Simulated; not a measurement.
SiC, response to strain

The parent structure is SiC in the zinc blende structure (space group F-43m, No. 216; a = 4.380 Å). Axes: x, y, z lie along the cube axes.

Strains are applied to the cell and any free atomic positions relax.

Computed with PBE (PAW; 420 eV plane waves; no spin-orbit coupling).

```json
[
 {"uniaxial strain ε_zz (%)": "0", "band gap (eV)": "1.37"},
 {"uniaxial strain ε_zz (%)": "0.5", "band gap (eV)": "?"},
 {"uniaxial strain ε_zz (%)": "1", "band gap (eV)": "1.33"},
 {"uniaxial strain ε_zz (%)": "1.5", "band gap (eV)": "1.31"},
 {"uniaxial strain ε_zz (%)": "2", "band gap (eV)": "1.29"},
 {"uniaxial strain ε_zz (%)": "2.5", "band gap (eV)": "1.27"},
 {"uniaxial strain ε_zz (%)": "3", "band gap (eV)": "1.25"}
]
```

**Question.** Fit E_g = E₀ + Dε (ε in %) to the rows shown and predict the withheld row.

**Answer.** Least squares on the printed values gives E₀ = 1.37 eV, D = -40.0 meV per % of strain (largest residual 0.00 eV); this predicts 1.35 eV, and the run gives 1.35 eV, in agreement.

No phonon test of stability was made.
